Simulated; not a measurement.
Bond-angle distributions (per cent of the angles at each element, bins of 10°) of a relaxed model of amorphous alumina (Al40O60) at 3.12 g/cm³. These are PBE, scalar-relativistic without spin-orbit coupling (plane waves to 420 eV, PAW) values and carry that method's errors.

It comes from a melt-quench run on a machine-learned potential (CHGNet), relaxed afterwards by DFT. O atoms were pushed apart under 1.9 Å during the dynamics, to hinder bonds among them. The hot cell started wider than the set density and was brought back towards it in steps. It is the lowest in DFT energy of 2 quenches. It is a model cell: composition and starting density were chosen by hand, and all elements were melted together. No dispersion term was used. Its density started from a set value of 3.05 and ended at 3.12 g/cm³. The simulated quench (nominally 100 K/ps over its main leg) is rapid and tends to freeze in more defects than a deposited or slowly cooled glass has. Values belong to this one cell and scatter from quench to quench. Volume and shape were free in the relaxation.

Cut-offs for bonds: Al-Al 2.66 Å, Al-O 2.20 Å, O-O 1.58 Å. Two cations that share two anions don't count as bonded, nor two that share one unless they lie closer than Al-Al 2.59 Å.

```tsv
angle (°)	at Al	at O
50-60	0	0
60-70	0	0
70-80	4	0
80-90	16	3
90-100	22	16
100-110	21	12
110-120	16	26
120-130	8	21
130-140	3	14
140-150	2	6
150-160	4	2
160-170	3	1
170-180	1	0
```

They go with these counts of neighbours within the cut-offs, cation contacts included: Al mean 4.5, most often 4; O mean 3.0, most often 3.
